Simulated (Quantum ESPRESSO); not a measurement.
Worked example: self-consistent single point of ZrO2 (P4_2/nmc, 6 atoms in the cell) in Quantum ESPRESSO.

Method of the run: PBE+U, GBRV 1.5 ultrasoft (PBE) pseudopotentials (plane waves; Quantum ESPRESSO).

```
ZrO2
1.0
    3.55625     0.00000     0.00000
    0.00000     3.55625     0.00000
    0.00000     0.00000     5.16141
Zr O
2 4
Cartesian
  0.00000   0.00000   0.00000
  1.77812   1.77812   2.58071
  0.00000   1.77812   1.55756
  0.00000   1.77812   4.13827
  1.77812   0.00000   1.02315
  1.77812   0.00000   3.60385
```

Reference input (self-consistent single point, DFT, PBE, plane waves, GBRV 1.5 ultrasoft (PBE) pseudopotentials): ecutwfc = 40 Ry; ecutrho = 320 Ry; occupations = smearing; smearing = fd; degauss = 0.000734986 Ry; potentials = {Zr: zr_pbe_v1.uspp.F.UPF, O: o_pbe_v1.2.uspp.F.UPF}; K_POINTS = automatic 9 9 7 0 0 0; conv_thr = 1e-09 Ry; mixing_beta = 0.7. This run's input differs from it in these lines:

```diff
@@ -38,2 +38,4 @@
    0.00000000     0.00000000     9.75365699
+HUBBARD {ortho-atomic}
+U Zr-4d 1
```

Output (repeated stretches shortened):

```
     Self-consistent Calculation

     iteration #  1     ecut=    40.00 Ry     beta= 0.70

     =================== HUBBARD OCCUPATIONS ===================
     ------------------------ ATOM    1 ------------------------
     Tr[ns(  1)] =   1.35425
     eigenvalues:
       0.081  0.087  0.165  0.165  0.180
     ------------------------ ATOM    2 ------------------------
     Tr[ns(  2)] =   1.35425
     eigenvalues:
       0.081  0.087  0.165  0.165  0.180

     Number of occupied Hubbard levels =    2.7085

     negative rho (up, down):  1.256E-01 0.000E+00

     total energy              =    -327.14497407 Ry
   [... lines left out ...]
     estimated scf accuracy    <       4.85947821 Ry

     iteration #  3     ecut=    40.00 Ry     beta= 0.70

     negative rho (up, down):  1.262E-01 0.000E+00

     total energy              =    -328.27564828 Ry
     estimated scf accuracy    <       0.01940641 Ry

   [... 6 blocks of this kind left out ...]

     iteration # 10     ecut=    40.00 Ry     beta= 0.70

     negative rho (up, down):  1.290E-01 0.000E+00

     total energy              =    -328.28581000 Ry
     estimated scf accuracy    <       0.00000011 Ry

     iteration # 11     ecut=    40.00 Ry     beta= 0.70

     negative rho (up, down):  1.290E-01 0.000E+00
     End of self-consistent calculation

     =================== HUBBARD OCCUPATIONS ===================
     ------------------------ ATOM    1 ------------------------
     Tr[ns(  1)] =   2.14377
     eigenvalues:
       0.146  0.156  0.251  0.251  0.267
     ------------------------ ATOM    2 ------------------------
     Tr[ns(  2)] =   2.14377
     eigenvalues:
       0.146  0.156  0.251  0.251  0.267

     Number of occupied Hubbard levels =    4.2875

     the Fermi energy is    13.4460 ev

!    total energy              =    -328.28581004 Ry
     estimated scf accuracy    <          3.5E-10 Ry
     smearing contrib. (-TS)   =       0.00000000 Ry
     internal energy E=F+TS    =    -328.28581004 Ry

     Hubbard energy            =       0.12179762 Ry

     convergence has been achieved in  11 iterations

   [... lines left out ...]
     Total force =     0.020603     Total SCF correction =     0.000009
   [... lines left out ...]

     negative rho (up, down):  1.290E-01 0.000E+00
          total   stress  (Ry/bohr**3)                   (kbar)     P=      147.94
   0.00104932   0.00000000   0.00000000          154.36        0.00        0.00
   0.00000000   0.00104932   0.00000000            0.00      154.36        0.00
   0.00000000   0.00000000   0.00091833            0.00        0.00      135.09

   JOB DONE.
```

The run converged in 11 iterations. Against the reference run the pressure goes from 13.54 to 14.79 GPa, the largest force goes from 0.193 to 0.265 eV/Å and the gap on the mesh goes from 4.174 to 4.381 eV.

The starting cell comes from a database of computed structures (which also holds hypothetical and non-ambient phases and stackings), without a prior relaxation at this level. Its lattice was rescaled by a random factor within 2.5 % of one. Spin polarisation is off. The U value is a test value; Zr is formally 4d⁰ here, so this is a closed-shell insulator. With a pressure of about 15 GPa the cell is away from its equilibrium volume at this level.

Cost on one core of a shared machine: roughly 3 min.
